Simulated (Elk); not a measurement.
## Short convergence ladders for Eu (Im-3m, 1 atom in the cell)

```xyz
1
Lattice="-2.2786 2.2786 2.2786 2.2786 -2.2786 2.2786 2.2786 2.2786 -2.2786" Properties=species:S:1:pos:R:3 pbc="T T T"
Eu     0.0000     0.0000     0.0000
```
Moments meant for the start (each program seeds them in its own way; μB, in the order of the atoms Eu): 7.0.

Base method: PBE, all-electron FP-LAPW, Elk's shipped species files, APW+lo basis with extra local orbitals in Elk.

Base settings: xctype = 20; spinpol = true; rgkmax = 7.5; stype = 3; swidth = 0.00367493 Ha; ngridk = 6 6 6; reducebf = 0.5; gmaxvr = 16 1/bohr; nxlo = 2; lorbcnd = true.

Core times come from one kind of shared machine, to one figure; runs under 30 s give none.

**The k-point mesh at a smearing width of 0.3 eV**

In this ladder: swidth = 0.0110248 Ha.

Only quantities that move along the ladder and can be compared are tabulated.

```csv
ngridk,free energy less the last step's (meV/atom),net moment (μB/atom),core time / last (rough)
4 4 4,0.42,7.491,–
5 5 5,5.14,7.533,–
6 6 6,4.15,7.527,–
8 8 8,0.64,7.530,0.1
9 9 9,1.32,7.532,0.1
14 14 14,0.79,7.531,0.4
20 20 20,-0.29,7.531,0.8
24 24 24,0.00,7.531,1
```

Coarsest ngridk that holds the net moment within 0.01 μB/atom of the last step, with all finer ones: 5 5 5; the step before is off by 0.040 μB/atom.

Coarsest ngridk that holds the free energy within 1 meV/atom of the last step, with all finer ones: 14 14 14, at about 0.4 of the last step's time; the step before is off by 1.3 meV/atom.

**The number of bands**

The mesh stays at the base's, so the ladder's end is converged at best in this setting alone.

Only quantities that move along the ladder and can be compared are tabulated.

With 1 to 3 empty bands per atom, too few bands are there to hold the full moment, which is capped near 3, 5 and 7 μB. These low moments are errors of the band count, not other magnetic states of Eu. In Elk the bands are also the basis of the second, spin-polarised step, so the energy keeps falling as bands are added.

| nempty | free energy less the last step's (meV/atom) | net moment (μB/atom) |
|---|---|---|
| 1 per atom | 5883.71 | 2.999 |
| 2 per atom | 3448.00 | 4.999 |
| 3 per atom | 281.78 | 6.998 |
| 5 per atom | 175.59 | 7.600 |
| 9 per atom | 125.68 | 7.559 |
| 15 per atom | 72.16 | 7.510 |
| 31 per atom | 0.00 | 7.486 |

Coarsest nempty that holds the net moment within 0.05 μB/atom of the last step, with all finer ones: 15 per atom; the step before is off by 0.074 μB/atom.

Coarsest nempty that holds the free energy within 5 meV/atom: not settled: the last two steps still differ by 72 meV/atom, over half the tolerance, so the ladder does not show it.

On the base run: the starting cell has typed, rounded lattice constants, without a prior relaxation at this level. Its lattice was rescaled by up to half a per cent. With one magnetic atom in the cell only a parallel order is possible. With U or open f shells several self-consistent states can exist. The f electrons are in the valence without U or exact exchange, which can misplace them near the Fermi level. Spin-orbit terms, which matter for f shells, are left out. Values depend on the basis (sphere radii, cutoffs, local orbitals), which need not be converged.
